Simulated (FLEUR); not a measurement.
A self-consistent single point of K2Se (Fm-3m, 3 atoms in the cell) with FLEUR.

Method: LDA (Vosko-Wilk-Nusair), all-electron FLAPW (FLEUR), scalar-relativistic valence.

The change in words: lattice scaled by 0.98. Reference geometry:
```
K2Se
1.0
    0.00000     3.83595     3.83595
    3.83595     0.00000     3.83595
    3.83595     3.83595     0.00000
K Se
2 1
Direct
  0.25000   0.25000   0.25000
  0.75000   0.75000   0.75000
  0.00000   0.00000   0.00000
```

Reference input (self-consistent single point, DFT, LDA (Vosko-Wilk-Nusair), all-electron FLAPW (FLEUR), scalar-relativistic valence): Kmax = 3.8 1/bohr; GmaxXC = 13.3 1/bohr; xcFunctional = vwn; jspins = 1; l_soc = F; mode = hist; fermiSmearingEnergy = 0.0001 Htr; mesh (inpgen div1-3) = 8 8 8; inpgen gamma flag = true; Gmax = 13.3 1/bohr; numbands = 0; maxIterBroyd = 15. This run's input differs from it in these lines:

```diff
@@ -3,5 +3,5 @@
 &input film=f /
--0.0000000000 7.2489043764 7.2489043764
-7.2489043764 0.0000000000 7.2489043764
-7.2489043764 7.2489043764 -0.0000000000
+0.0000000000 7.1039264778 7.1039264778
+7.1039264778 0.0000000000 7.1039264778
+7.1039264778 7.1039264778 0.0000000000
 1.0
@@ -45,5 +45,5 @@
          <bravaisMatrix>
-            <row-1>    0.0000000000000000     7.2489043763999996     7.2489043763999996</row-1>
-            <row-2>    7.2489043763999996     0.0000000000000000     7.2489043763999996</row-2>
-            <row-3>    7.2489043763999996     7.2489043763999996     0.0000000000000000</row-3>
+            <row-1>    0.0000000000000000     7.1039264778000000     7.1039264778000000</row-1>
+            <row-2>    7.1039264778000000     0.0000000000000000     7.1039264778000000</row-2>
+            <row-3>    7.1039264778000000     7.1039264778000000     0.0000000000000000</row-3>
          </bravaisMatrix>
```

Output (repeated stretches shortened):

```
 Iteration:     1   Distance:       4.61040931 me/bohr^3
 Iteration:     2   Distance:       4.06628088 me/bohr^3
 Iteration:     3   Distance:       2.00128429 me/bohr^3
 Iteration:     4   Distance:       1.51570941 me/bohr^3
 Iteration:     5   Distance:       1.46524818 me/bohr^3
   [... 6 lines left out ...]
 Iteration:    12   Distance:       0.00026616 me/bohr^3
 Iteration:    13   Distance:       0.00004307 me/bohr^3
 Iteration:    14   Distance:       0.00004045 me/bohr^3
 Iteration:    15   Distance:       0.00000382 me/bohr^3
 Run finished successfully
 Stop message:
   Structural relaxation: Done

[file out, last iteration]
             iter=     16
[...]
          total density-effective poten   -5.7939515318E+03
          total charge density-energy d   -1.4870269560E+02
 Updated energy parameters for spin:           1
[...]
 fermi energy and band-weighting factors:
    0.370948    0.370948    0.406247

[...]
FERMIE:
          first approx. to ef    (T=0)  :   0.044185 htr   (energy of the highest occ. eigenvalue)
          number of occ. states  (T=0)  :        493
          first approx. to seigv (T=0)  : -25.636188 htr
          sum of weights of occ. states :  17.000000
          sum of semicore charge        :   0.000000 e
FERHIS:  Fermi-Energy by histogram:
          bandgap                     :   0.075062 htr
   [... lines left out ...]
          charge neutrality (T=0)     :   0.000000    (zero if the highest occ. eigenvalue is "entirely" occupied)
 Direct bandgap for spin            1 :    8.2353524258044403E-002  Htr
 ---->    free energy=                     -3628.4478016373 htr
   [... lines left out ...]
      extrapolation for T->0
 ---->    total electron energy=           -3628.4478016373 htr
 ***** TOTAL FORCES ON ATOMS *****
 TOTAL FORCE FOR ATOM TYPE=  1  X=  3.552   Y=  3.552   Z=  3.552
                       FX_TOT= 0.000000 FY_TOT= 0.000000 FZ_TOT= 0.000000
 TOTAL FORCE FOR ATOM TYPE=  2  X=  0.000   Y=  0.000   Z=  0.000
                       FX_TOT= 0.000000 FY_TOT= 0.000000 FZ_TOT= 0.000000
 Structural relaxation: Done
```

The run converged in 15 iterations. FLEUR gives forces in its relaxation mode, with a further iteration, so its stop message speaks of a relaxation. 

The starting cell comes from a database of computed structures (which also holds hypothetical and non-ambient phases and stackings), without a prior relaxation at this level. For this run, on top of that: lattice scaled by 0.98. Values depend on the basis (sphere radii, cutoffs, local orbitals), which need not be converged.

These are the values that this program gave, and no reference: the default basis lacks the next d shell.

Cost on one core of a shared machine: roughly 60 s.
